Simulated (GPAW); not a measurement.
A short convergence ladder for Cs (Im-3m, 1 atom in the cell)

```yaml
crystal:
  lattice:
    - [-3.03475, 3.03475, 3.03475]
    - [3.03475, -3.03475, 3.03475]
    - [3.03475, 3.03475, -3.03475]
  atoms:
    - { symbol: Cs, position: [0.00000, 0.00000, 0.00000] }
```

Base method: PBEsol, GPAW PAW datasets PBEsol (made by gpaw-setup) (plane waves; GPAW).

Base settings: mode = pw; ecut = 550 eV; xc = PBEsol; kpts = 5 5 5; mesh shift (steps) = 0 0 0; occupations.name = methfessel-paxton; occupations.width = 0.1 eV; occupations.order = 0; nbands = -9; symmetry.symmorphic = false.

The count of work is k-points × plane waves × bands × iterations; it is no time. Core times come from one kind of shared machine, to one figure; runs under 30 s give none.

**The size of a vacancy's supercell**

On Cs (Im-3m, 2 atoms in the cell), and larger cells.

Steps: 2 x 1 x 1 supercell, one Cs atom taken out, nothing relaxed; 2 x 2 x 1 supercell, one Cs atom taken out, nothing relaxed; and so on, with the mesh thinned roughly in proportion and rounded to whole numbers (3 5 5, 3 3 5, 3 3 3, 2 3 3). The k-point density thus changes along the ladder too, and part of the differences can come from the mesh and not from the cell's size. The last step, at 12 atoms, is still a small cell and no converged limit.

Only quantities that move along the ladder and can be compared are tabulated.

| atoms | unrelaxed vacancy energy (eV) | count of work / last | core time / last (rough) |
|---|---|---|---|
| 2 | 0.255 | 0.084 | 0.04 |
| 4 | 0.295 | 0.22 | 0.2 |
| 8 | 0.345 | 0.26 | 0.2 |
| 12 | 0.333 | 1.0 | 1 |

Smallest size that holds the unrelaxed vacancy energy within 0.05 eV of the last step, with all finer ones: 4, at 0.22 of the last step's count of work and about 0.2 of the last step's time; the step before is off by 0.078 eV.

On the base run: the starting cell has typed, rounded lattice constants, without a prior relaxation at this level. Its lattice was rescaled by up to half a per cent.
